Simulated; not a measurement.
The parent structure is ZrO2 (space group Pca2_1, No. 29).

```xyz
12
Lattice="5.2569 0.0000 0.0000 0.0000 5.0502 0.0000 0.0000 0.0000 5.0705" Properties=species:S:1:pos:R:3 pbc="T T T"
Zr     0.1644     1.3492     1.2540
Zr     5.0925     3.7009     3.7893
Zr     2.7928     3.7009     1.2540
Zr     2.4640     1.3492     3.7893
O      1.9300     0.3533     0.5507
O      3.3269     4.6969     3.0859
O      4.5585     4.6969     0.5507
O      0.6984     0.3533     3.0859
O      1.2188     2.7175     0.0004
O      4.0381     2.3327     2.5356
O      3.8473     2.3327     0.0004
O      1.4096     2.7175     2.5356
```

Cartesian axes are those of the cell as printed.

Level of theory: PBEsol, PAW, 420 eV (no spin-orbit coupling), earlier PAW set.

Modification: the cell is scaled by 1.0168 in all directions; the atoms relax in the strained cell.

Predict the stress tensor and what it implies for the stiffness.

Stress of the strained cell less that of the base (GPa, compression positive):
```
  -8.20    0.00    0.00
   0.00   -9.72    0.00
   0.00    0.00   -9.22
```

Then B = −ΔP/(ΔV/V₀) with ΔV/V₀ = 0.0513 gives secant stiffness values (nonlinear terms included at this strain): B (at held cell shape, above the free-shape value) ≈ 177 GPa.

As a check, the harmonic strain energy −½ V₀ Δσ:ε is 16 meV/atom; the computed energy rise is 17 meV/atom.

No phonon test of stability was made. This is not the structure that ZrO2 has at room temperature and ambient pressure.
